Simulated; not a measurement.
# AlAs with two functionals, isotropic strain −5.08 %

Start from AlAs in the zinc blende structure (space group F-43m, No. 216; a = 5.728 Å).

(Cell as relaxed with PBE.)

Levels (PAW, earlier PAW set): PBE (420 eV, spin-orbit coupling left out); r2SCAN (500 eV, no spin-orbit coupling).

Each level relaxes its own structure.

| base | PBE | r2SCAN |
|---|---|---|
| volume per atom | 23.49 Å³ | 22.86 Å³ |
| lattice parameter a | 5.728 Å | 5.677 Å |
| band gap | 1.50 eV | 1.81 eV |

It is then changed as follows: every lattice vector is shortened by 5.08 %; the atoms relax in the strained cell.

```csv
quantity,PBE,r2SCAN
energy relative to the base (free energy F),+136 meV/atom,+148 meV/atom
band gap,1.21 eV,1.53 eV
"hole mass (degenerate bands, along [100])","0.16, 0.45, 0.45 mₑ (at Γ)","0.18, 0.44, 0.44 mₑ (at Γ)"
shift of the gap caused by the change,-0.29 eV,-0.28 eV
```

PBE's energy relative to the base lies 13 meV/atom below r2SCAN's; PBE's band gap lies 0.32 eV below r2SCAN's. Neither level is exact; r2SCAN is the comparison here, not a measurement.

Effective masses come from finite differences of ±0.01 Å⁻¹. Stability against distortions was not tested.
